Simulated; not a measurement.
Results of dielectric-dependent PBEsol hybrid (PAW) for WTe₂ (P6₃/mmc, No. 194, 6 atoms in the cell; start mp-1019322; a measured phase of this formula has another space group).

Run with plane-wave cutoff 460 eV, 9×9×2 k mesh (along the axes of the cell as run), Fermi–Dirac smearing 0.01 eV, no spin polarisation, exact-exchange fraction 0.063 as found, scalar-relativistic PAW data made under PBE.

Cell (relaxed with PBEsol):

Space group P6₃/mmc (No. 194); a = b = 3.497 Å, c = 14.062 Å, α = β = 90.00°, γ = 120.00°

| atom | site | symmetry | x | y | z |
|---|---|---|---|---|---|
| Te | 4f | 3m. | 0.6667 | 0.3333 | 0.1210 |
| W | 2c | -6m2 | 0.3333 | 0.6667 | 0.2500 |

Problem. Predict the band gap, smallest direct gap on the k points sampled and Γ–Γ gap.

Solution. 
band gap: 1.00 eV
smallest direct gap on the k points sampled: 1.33 eV
Γ–Γ gap: 3.43 eV

Note: cell and atoms aren't relaxed at this level (pressure -0.5 GPa); the cell has widely spaced layers and the level no dispersion term, so their spacing and the moduli can rest on weak binding.

Spin–orbit coupling is not included; with these elements it can move the gap by several tenths of an eV or more.

Computed values are for the static lattice.

It cost around 14 core-minutes (rough) of CPU time.

A start named mp-… is a Materials Project structure, which need not be a measured phase.
